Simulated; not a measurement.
Consider interstitial Cu in beta Ga2O3, charge state +1. The step: one Cu atom jumps by itself; the atom moves 1.54 Å along (0.00, 0.50, 0.00) of the unit cell; the moving atom starts with neighbours 2 O at 1.81 Å and ends with 2 O at 1.81 Å. DFT values are from the program (plane-wave PAW, 420 eV unless said) in a cell of 120 host sites, spin-restricted, static, with no finite-size correction. The charge state is imposed; whether it is stable for some Fermi level was not computed. Sites that were not tried may lie lower. For the PBE band: the saddle point's order was not checked, and it lies on a symmetry element of the cell, where a band can be held.

```csv
Level,Forward barrier (eV),Cost of the band or of the saddle's single point
"CHGNet universal potential (has no charge state), its own band",0.12,-
"PBE, the Γ point alone, band relaxed",0.30,very roughly 19 core-minutes
"PBE, a 2×2×2 k-point mesh shifted by half a step, same geometries",0.24,around 8 core-minutes (rough)
"r2SCAN at 500 eV, the Γ point alone, same geometries",(withheld),roughly 120 core-seconds
```

Question: Complete the blanks.

Answer: 
- r2SCAN at 500 eV, the Γ point alone, same geometries, Forward barrier (eV): 0.27

The program is a code for electronic structure.
